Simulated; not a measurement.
Effect of 3 GPa on PbS

Take PbS (space group P6_3/mmc, No. 194; a = 4.951 Å, c = 5.916 Å) as the base.

It is then changed as follows: a hydrostatic pressure of 3 GPa.

All numbers come from PBEsol, PAW, 420 eV (no spin-orbit coupling). k-mesh 8×8×6 (Γ-centred); smearing 0.05 eV (Fermi–Dirac).

```json
[
 {"quantity": "volume per atom", "base": "31.39 Å³", "changed": "29.63 Å³", "shift": "-1.76 Å³"},
 {"quantity": "lattice parameter a", "base": "4.951 Å", "changed": "4.852 Å", "shift": "-0.099 Å"},
 {"quantity": "c/a ratio", "base": "1.195", "changed": "1.198", "shift": "+0.003"},
 {"quantity": "shortest interatomic distance", "base": "2.858 Å", "changed": "2.801 Å", "shift": "-0.057 Å"},
 {"quantity": "enthalpy H = E + PV relative to the base's energy", "base": "–", "changed": "+0.57 eV/atom", "shift": "–"},
 {"quantity": "band gap", "base": "1.29 eV", "changed": "1.18 eV", "shift": "-0.11 eV"},
 {"quantity": "gap character", "base": "direct at H", "changed": "direct at H", "shift": "–"},
 {"quantity": "mean gap deformation potential ΔEg/Δln V", "base": "–", "changed": "+1.9 eV", "shift": "–"}
]
```

Final structure:

```
PbS
1.0
    4.85176     0.00000     0.00000
   -2.42588     4.20175     0.00000
    0.00000     0.00000     5.81398
Pb S
2 2
Direct
  0.66667   0.33333   0.25000
  0.33333   0.66667   0.75000
  0.66667   0.33333   0.75000
  0.33333   0.66667   0.25000
```

Spin-orbit coupling is missing from the scalar runs, and it is large for Pb. Under pressure no symmetry-breaking start was tried, so stability there is untested. The base started in P6_3mc and relaxed to P6_3/mmc at this level. This cell is hypothetical, reached from a wurtzite start; PbS is rock salt at ambient pressure.
